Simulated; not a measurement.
Response to strain in Sr

Take Sr in the fcc (Cu type) structure (space group Fm-3m, No. 225; a = 6.029 Å) as the base. Axes: x, y, z lie along the cube axes.

Strains are applied to the cell and any free atomic positions relax; under biaxial strain the out-of-plane vector relaxes too.

Level of theory: PBE, no spin-orbit coupling.

Notes on the quantities. energy relative to the base: free energy F; pressure: mean of the normal stresses, compression positive.

```tsv
change	energy relative to the base	volume per atom	pressure
base	0 meV/atom	54.78 Å³	0.0 GPa
biaxial strain −2.50 %, plane normal [001], relaxed out of plane	___	53.71 Å³	0.2 GPa
biaxial strain −2.00 %, plane normal [001], relaxed out of plane	___	53.97 Å³	0.2 GPa
biaxial strain −1.50 %, plane normal [001], relaxed out of plane	+1.0 meV/atom	54.21 Å³	0.1 GPa
biaxial strain −1.00 %, plane normal [001], relaxed out of plane	+0.4 meV/atom	54.43 Å³	0.1 GPa
biaxial strain −0.50 %, plane normal [001], relaxed out of plane	+0.1 meV/atom	___	0.0 GPa
biaxial strain +0.50 %, plane normal [001], relaxed out of plane	+0.1 meV/atom	54.97 Å³	0.0 GPa
biaxial strain +1.50 %, plane normal [001], relaxed out of plane	+0.7 meV/atom	55.22 Å³	-0.1 GPa
biaxial strain +2.00 %, plane normal [001], relaxed out of plane	+1.2 meV/atom	55.30 Å³	-0.1 GPa
biaxial strain +2.50 %, plane normal [001], relaxed out of plane	+1.8 meV/atom	55.36 Å³	-0.1 GPa
```

Some entries are withheld; estimate them.


- biaxial strain −2.50 %, plane normal [001], relaxed out of plane, energy relative to the base: +2.8 meV/atom
- biaxial strain −2.00 %, plane normal [001], relaxed out of plane, energy relative to the base: +1.7 meV/atom
- biaxial strain −0.50 %, plane normal [001], relaxed out of plane, volume per atom: 54.64 Å³

No phonon test of stability was made.
